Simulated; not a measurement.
# (LaScO3)4/(NaNbO3)4 cubic perovskite (001) superlattice on SrTiO3 (LaScO3 and NaNbO3 held in this type, which need not be the stable form; untilted, as the cell's symmetry holds it, where a distortion can lie lower; ending in P4mm with a mean c/a of 1.12, so no longer cubic)

A (001) superlattice of 4 unit cells of LaScO3 and 4 of NaNbO3 (both in the cubic perovskite type), in-plane lattice that of SrTiO3; the cell holds La4O24Sc4Na4Nb4 (LaScO3 and NaNbO3 held in this type, which need not be the stable form; untilted, as the cell's symmetry holds it, where a distortion can lie lower; ending in P4mm with a mean c/a of 1.12, so no longer cubic).

These are PBE (plane waves to 420 eV, PAW) values and carry that method's errors. Spin–orbit coupling is left out; the runs are not spin-polarised. Its k-point mesh 9×9×1, Fermi–Dirac width 0.05 eV.

```
Item                                                                                                                                                                                     Value
-------------------------------------------------------------------------  -------------------------------------------------------------------------------------------------------------------
period                                                                                                                                                                                 35.19 Å
in-plane lattice vector                                                                                                                                                                3.936 Å
strain of bulk LaScO3 held on this lattice, in plane and along the normal                                                                                                -3.30 %, then +1.70 %
strain of bulk NaNbO3 held on this lattice, in plane and along the normal                                                                                                -1.00 %, then +0.36 %
band offsets                                                               not given, since the middle of a layer isn't like its bulk (the averaged potential bends, or planes rumple or pair)
```

```
CELL_PARAMETERS angstrom
      3.93647     0.00000     0.00000
      0.00000     3.93647     0.00000
      0.00000     0.00000    35.19003
ATOMIC_POSITIONS crystal
  La 0.00000 0.00000 0.99696
  O  0.50000 0.50000 0.97830
  Sc 0.50000 0.50000 0.05499
  O  0.50000 0.00000 0.03696
  O  0.00000 0.50000 0.03696
  La 0.00000 0.00000 0.13495
  O  0.50000 0.50000 0.11088
  Sc 0.50000 0.50000 0.19274
  O  0.50000 0.00000 0.17474
  O  0.00000 0.50000 0.17474
  La 0.00000 0.00000 0.27267
  O  0.50000 0.50000 0.24859
  Sc 0.50000 0.50000 0.33047
  O  0.50000 0.00000 0.31247
  O  0.00000 0.50000 0.31247
  La 0.00000 0.00000 0.41023
  O  0.50000 0.50000 0.38631
  Sc 0.50000 0.50000 0.46814
  O  0.50000 0.00000 0.44997
  O  0.00000 0.50000 0.44997
  Na 0.00000 0.00000 0.53436
  O  0.50000 0.50000 0.52421
  Nb 0.50000 0.50000 0.58195
  O  0.50000 0.00000 0.58077
  O  0.00000 0.50000 0.58077
  Na 0.00000 0.00000 0.64095
  O  0.50000 0.50000 0.63767
  Nb 0.50000 0.50000 0.69586
  O  0.50000 0.00000 0.69400
  O  0.00000 0.50000 0.69400
  Na 0.00000 0.00000 0.75301
  O  0.50000 0.50000 0.75122
  Nb 0.50000 0.50000 0.80961
  O  0.50000 0.00000 0.80767
  O  0.00000 0.50000 0.80767
  Na 0.00000 0.00000 0.86573
  O  0.50000 0.50000 0.86487
  Nb 0.50000 0.50000 0.92384
  O  0.50000 0.00000 0.92235
  O  0.00000 0.50000 0.92235
```
